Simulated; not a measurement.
Start from MoP (space group P-6m2, No. 187; a = 3.241 Å, c = 3.195 Å).

The other end (x = 1) is MoN (space group P-6m2, No. 187; a model cell, its experimental status unchecked): 10.18 Å³/atom, gap zero; this end may not be an ambient phase.

All numbers come from an electronic-structure code, PBE, PAW, cutoff 420 eV, no spin-orbit coupling.

N replaces a fraction x of P; each row is one arrangement (x, atoms in the cell, starting space group or random), fully relaxed.

One change was made to it. Results:

The volume per atom falls by 3.24 Å³ (14.53 Å³ → 11.29 Å³); the mixing energy is +0.13 eV/atom (to 0.01 eV only: unlike meshes or grids) (against an end that may be hypothetical); the mean first-shell distances comes out as P–Mo 2.377 Å (end compound 2.460 Å), N–Mo 2.225 Å (end compound 2.186 Å).

Q: Which of these changes matches the shifts?
A. x(N) = 0.25, 8 atoms, P-6m2
B. x(N) = 0.25, 8 atoms, Cm
C. x(N) = 0.75, 8 atoms, P-6m2

A: C, x(N) = 0.75, 8 atoms, P-6m2. For comparison, the mean first-shell distances in the other runs: x(N) = 0.25, 8 atoms, Cm gives P–Mo 2.430 Å (end compound 2.460 Å), N–Mo 2.357 Å (end compound 2.186 Å); x(N) = 0.25, 8 atoms, P-6m2 gives P–Mo 2.440 Å (end compound 2.460 Å), N–Mo 2.273 Å (end compound 2.186 Å).

Each cell is one ordered arrangement of few atoms, which overstates ordering effects compared with a random alloy. No phonon test of stability was made. All final runs are without spin polarisation. An odd electron count without spin: MoP and MoN.
